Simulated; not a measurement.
**HgF (I4/mmm, No. 139; cell taken from a computed entry)**

Calculation: r²SCAN0 (plane waves, PAW).

Numerical settings: plane-wave cutoff 520 eV, 10×10×10 k mesh, Fermi–Dirac smearing 0.01 eV, scalar-relativistic PAW data made under PBE.

Cell: relaxed with PBEsol: a = b = 3.6801 Å, c = 10.8788 Å, α = β = γ = 90.00°.

```json
{
  "band_gap": "3.27 eV",
  "smallest_direct_gap_on_the_k_points_sampled": "4.71 eV",
  "Γ–Γ gap": "9.16 eV"
}
```

Note: cell and atoms aren't relaxed at this level (largest force component 0.10 eV/Å).

Spin–orbit coupling is not included.
